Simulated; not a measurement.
**A computed series for Ge: response to strain**

Start from Ge (space group P6_3/mmc, No. 194; a cell from a computed database, its experimental status unchecked).

```xyz
4
Lattice="4.0607 0.0000 0.0000 -2.0303 3.5166 0.0000 0.0000 0.0000 6.6907" Properties=species:S:1:pos:R:3 pbc="T T T"
Ge     2.0303     1.1722     0.4198
Ge     0.0000     2.3444     6.2710
Ge     0.0000     2.3444     3.7651
Ge     2.0303     1.1722     2.9256
```

Cartesian axes are those of the cell as printed.

Strains are applied to the cell and any free atomic positions relax; under biaxial strain the out-of-plane vector relaxes too; under stress the whole cell relaxes.

Levels (PAW, earlier PAW set): PBE (420 eV, no SOC); r2SCAN (500 eV, spin-orbit coupling left out).

The base cell above is that of PBE; each level relaxes its own structures.

| case | shortest interatomic distance, PBE | shortest interatomic distance, r2SCAN |
|---|---|---|
| biaxial strain −0.73 %, plane normal [001], relaxed out of plane | 4.682 bohr | 4.609 bohr |
| biaxial strain +0.25 %, plane normal [001], relaxed out of plane | 4.714 bohr | 4.641 bohr |
| biaxial strain +0.72 %, plane normal [001], relaxed out of plane | 4.730 bohr | 4.657 bohr |
| uniaxial stress, 0.5 GPa tension along x | 4.707 bohr | 4.634 bohr |
| uniaxial stress, 5 GPa tension along x | 4.717 bohr | 4.642 bohr |
| strain tensor (xx, yy, zz, yz, xz, xy) = (+0.73, +1.47, −0.71, −2.43, −1.53, +0.44) % | 4.712 bohr | 4.639 bohr |
| uniaxial stress, 5 GPa compression along x | 4.641 bohr | 4.578 bohr |
| strain tensor (xx, yy, zz, yz, xz, xy) = (−0.57, +0.86, −0.42, +0.35, +1.68, −1.46) % | 4.663 bohr | 4.589 bohr |
| strain tensor (xx, yy, zz, yz, xz, xy) = (−1.87, −1.31, −0.80, −0.45, +0.33, −0.05) % | 4.633 bohr | 4.561 bohr |
| uniaxial stress, 3 GPa compression along x | 4.664 bohr | 4.598 bohr |
| strain tensor (xx, yy, zz, yz, xz, xy) = (+1.63, −0.94, −1.71, −1.18, +0.14, +0.45) % | 4.668 bohr | 4.594 bohr |

PBE lies above r2SCAN in every row, by 0.063 bohr to 0.075 bohr. Near ties aside, they put the cases in the same order.

Beyond what the load breaks, stability against distortions was not tested. This is not the structure that Ge has at room temperature and ambient pressure.
